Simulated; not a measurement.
## Gap of an alloy cell at several levels: alloys of the layered or low-symmetry type

On the PBE geometry (PBE+D3(BJ) for the tetradymite and GeS types) and on sampled points; hybrids on coarser meshes. Materials are held in the type or stacking named, stable or not, often strained. Rows are the cases that had run and converged at both levels, not a random draw. Left out are cells that changed their structure type and some materials kept out of this collection; a table shows part of the rows. Hybrids took coarser meshes than PBE, which enters small differences. Alloys are single small cells, many of them ordered, named with their space group.

Plane-wave PAW runs of the program at 420 eV; SOC marks spin–orbit coupling, which the other levels lack. These are levels of theory set side by side, not measurements.

| system | PBE (eV) |
|---|---|
| (1) Hf4GeO16Si3 (24 atoms, P-4m2) | 4.85 |
| (4) Li8NbTa7O24 (40 atoms, R3) | 3.66 |
| (5) BiLa3O4Se2 (20 atoms, P-1) | 2.29 |
| (6) HfZrO8Si2 (24 atoms, Pmma) | 4.64 |
| (10) SnGe3 (16 atoms, C2/c) | 0.00 |

Task: For which of these will PBE lie farthest from PBE+SOC, and how do the values come out?

Result: Farthest for BiLa3O4Se2 (20 atoms, P-1), where PBE less PBE+SOC is +0.32 eV.

```
system                             PBE (eV)  HSE06  PBE+SOC
---------------------------------  --------  -----  -------
(1) Hf4GeO16Si3 (24 atoms, P-4m2)      4.85   6.74     4.85
(4) Li8NbTa7O24 (40 atoms, R3)         3.66      –     3.62
(5) BiLa3O4Se2 (20 atoms, P-1)         2.29   3.16     1.97
(6) HfZrO8Si2 (24 atoms, Pmma)         4.64   6.39     4.67
(10) SnGe3 (16 atoms, C2/c)            0.00   0.00     0.04
```

Task: Over the rows of this table, how does PBE stand against the other levels (in eV)?

Result: 
| against | rows | mean of PBE less it | median | mean size | largest size |
|---|---|---|---|---|---|
| HSE06 | 4 | -1.128 | -1.310 | 1.128 | 1.89 |
| PBE+SOC | 5 | +0.058 | 0.000 | 0.086 | 0.32 |
